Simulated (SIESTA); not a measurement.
# Short convergence ladders for TiSi2 (C2, 6 atoms in the cell)

```
TiSi2
1.0
    0.00000     4.12987     4.27569
    2.39668     0.00000     4.27569
    2.39668     4.12987     0.00000
Ti Si
2 4
Direct
  0.50585   0.50585   0.49415
  0.75000   0.75000   0.75000
  0.83743   0.16257   0.83743
  0.16257   0.83743   0.16257
  0.41257   0.08743   0.41257
  0.08743   0.41257   0.08743
```

Base method: GGA PBE, numerical atomic orbitals DZP, PseudoDojo PBE standard norm-conserving potentials (rewritten from UPF to PSML) (SIESTA).

Base settings: XC.functional = GGA; XC.authors = PBE; potentials = PseudoDojo PBE standard; PAO.BasisSize = DZP; PAO.EnergyShift = 0.005 Ry; MeshCutoff = 350 Ry; kgrid.MonkhorstPack = 3 3 3; OccupationFunction = MP; OccupationMPOrder = 0; ElectronicTemperature = 1160.45 K.

Core times come from one kind of shared machine, to one figure; runs under 30 s give none.

**The cutoff for other potential files**

Level: DFT, GGA PBE, numerical atomic orbitals DZP, PseudoDojo PBE stringent norm-conserving potentials (rewritten from UPF to PSML).

In this ladder: pseudopotentials = PseudoDojo PBE stringent.

The k-point mesh stays at the base's, so the ladder's end is converged at best in this setting alone.

Only quantities that move along the ladder and can be compared are tabulated.

| MeshCutoff | free energy less the last step's (meV/atom) | pressure (GPa) | core time / last (rough) |
|---|---|---|---|
| 193 Ry (196 Ry used) | -2.00 | 1.42 | 0.2 |
| 245 Ry (348 Ry used) | -0.26 | 1.35 | 0.3 |
| 350 Ry (378 Ry used) | -0.20 | 1.36 | 0.3 |
| 420 Ry (441 Ry used) | -0.12 | 1.36 | 0.4 |
| 700 Ry (784 Ry used) | 0.00 | 1.34 | 1 |

Coarsest MeshCutoff that holds the pressure within 0.05 GPa of the last step, with all finer ones: 245 Ry (348 Ry used), at about 0.3 of the last step's time; the step before is off by 0.08 GPa.

Coarsest MeshCutoff that holds the free energy within 1 meV/atom of the last step, with all finer ones: 245 Ry (348 Ry used), at about 0.3 of the last step's time; the step before is off by 2.0 meV/atom.

**The setting basis size**

Moved along: PAO.BasisSize.

The second cell is the first with its lattice scaled by 0.98.

The mesh stays at the base's, so the ladder's end is converged at best in this setting alone.

The sets are ordered by size and need not be nested.

Only quantities that move along the ladder and can be compared are tabulated.

```tsv
basis (functions)	energy of the compressed cell less the first (meV/atom)	pressure (GPa)	largest difference of a force vector from the last step's (eV/Å)	core time / last (rough)
SZ (36)	138.07	20.22	0.204	–
SZP (62)	51.20	4.73	0.105	0.4
DZ (64)	71.08	8.53	0.234	0.3
DZP (90)	32.04	1.36	0.000	1
```

Coarsest basis (functions) that holds the pressure within 1 GPa: not settled: the last two steps still differ by 7.2 GPa, over half the tolerance, so the ladder does not show it.

Coarsest basis (functions) that holds the forces within 0.02 eV/Å: not settled: the last two steps still differ by 0.23 eV/Å, over half the tolerance, so the ladder does not show it.

Coarsest basis (functions) that holds the energy of the compressed cell less the first within 2 meV/atom: not settled: the last two steps still differ by 39 meV/atom, over half the tolerance, so the ladder does not show it.

On the base run: the starting cell comes from a database of computed structures (which also holds hypothetical and non-ambient phases and stackings), without a prior relaxation at this level. Its lattice was rescaled by up to half a per cent. One atom was moved a little off its site on purpose. Spin polarisation is off. Values carry the incompleteness of an atom-centred basis. Without a gap this mesh is coarse (it stands for a supercell whose shortest vector is 14 Å).

Left out of this page: 1 run of the series outside the window shown, repeating another row's setting, or not comparable; 1 run of the series failed or unconverged.
